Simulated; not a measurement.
# Habitual settings against a tight run: Zn₃CdS₄ (P-43m, 8 atoms in the cell)

Self-consistent single point.

```
Zn3CdS4
1.0
    5.61021     0.00000     0.00000
    0.00000     5.61021     0.00000
    0.00000     0.00000     5.61021
Zn Cd S
3 1 4
Cartesian
  0.00000   2.80510   2.80510
  2.80510   0.00000   2.80510
  2.80510   2.80510   0.00000
  0.00000   0.00000   0.00000
  1.47369   1.47369   1.47369
  1.47369   4.13652   4.13652
  4.13652   4.13652   1.47369
  4.13652   1.47369   4.13652
```

Method of the run: PBEsol, default PAW files made with PBE (plane waves).

Base settings: basis.ecutwfc = 420 eV; kpoints.mp_grid.grid = 5 5 5; hamiltonian.xc = pbesol; hamiltonian.pseudopotentials = {kind: paw} (the program's default PAW files); scf.occupations.method = fixed.

Tight run (finer mesh or higher cutoff; not a proven limit): basis.ecutwfc: 420 eV → 590 eV; kpoints.mp_grid.grid: 5 5 5 → 7 7 7; scf.convergence.dr2_threshold: default (1e-07 eV) → 1e-09 eV. It gave top of the valence band (on the code's own zero) 5.36 eV; gap on the k-point mesh 1.46 eV; pressure -4.67 GPa; largest force (vector length) 0.078 eV/Å.

Quick runs, as changes from the base:
- A: the base itself
- B: basis.ecutwfc: 420 eV → 210 eV; kpoints.mp_grid.grid: 5 5 5 → 4 4 4; scf.occupations.method: fixed → methfessel_paxton; kpoints.mp_grid.shift: default → 0.5 0.5 0.5; scf.occupations.width: default → 0.136 eV; scf.convergence.dr2_threshold: default (1e-07 eV) → 0.0001 eV
- C: basis.ecutwfc: 420 eV → 250 eV; kpoints.mp_grid.grid: 5 5 5 → 1 1 1; scf.convergence.dr2_threshold: default (1e-07 eV) → 0.001 eV
- D: basis.ecutwfc: 420 eV → 335 eV; kpoints.mp_grid.grid: 5 5 5 → 2 2 2; hamiltonian.xc: pbesol → lda; scf.occupations.method: fixed → cold; scf.occupations.width: default → 0.272 eV; scf.convergence.dr2_threshold: default (1e-07 eV) → 0.001 eV; width narrowed by the program to 0.1660 eV [LDA (PW92)]
- E: basis.ecutwfc: 420 eV → 295 eV; kpoints.mp_grid.grid: 5 5 5 → 4 4 4; hamiltonian.xc: pbesol → lda; scf.occupations.method: fixed → cold; scf.occupations.width: default → 0.2 eV [LDA (PW92)]
- F: kpoints.mp_grid.grid: 5 5 5 → 4 4 4; scf.occupations.method: fixed → methfessel_paxton; scf.occupations.width: default → 0.272 eV
- G: kpoints.mp_grid.grid: 5 5 5 → 4 4 4; hamiltonian.xc: pbesol → b3lyp [B3LYP]
- H: kpoints.mp_grid.grid: 5 5 5 → 3 3 3; hamiltonian.xc: pbesol → hse06 [HSE06]

Dashes: energy of D, E, G, H, another energy zero; count of G, H, another kind of functional, whose work the count does not hold.

Gaps are read on each run's own mesh, which may miss the band edges.

† marks runs with another functional, U, potentials or spin treatment: their distance from the tight run is not a convergence error alone.

The count of work is k-points × plane waves × bands × iterations; it is no time. 

Pressures in the table are the program's without its Pulay estimate, at a fixed set of plane waves; the tight run's value above holds the estimate.

The starting cell comes from a database of computed structures (which also holds hypothetical and non-ambient phases and stackings), without a prior relaxation at this level. Its lattice was rescaled by a random factor within 2.5 % of one. In the base run, with a pressure of about -5 GPa the cell is away from its equilibrium volume at this level.

```tsv
run	energy less tight (meV/atom)	pressure less tight (GPa)	largest miss in a force vector (eV/Å)	gap on the mesh less tight (eV)	count of work / tight
A	1.3	-0.04	0.000	-0.001	0.26
B	2950.2	-105.34	0.000	1.141	0.028
C	1253.6	-29.14	0.379	-0.047	0.011
D†	–	-2.98	0.022	-0.143	0.068
E†	–	-8.10	0.031	-0.106	0.16
F	1.5	-0.04	0.001	-0.001	0.26
G†	–	4.72	0.044	1.505	–
H†	–	2.09	0.052	1.270	–
```

Among the runs at the tight run's level, the energy misses run from 1.3 to 2950.2 meV/atom.

Keys are those of the program.
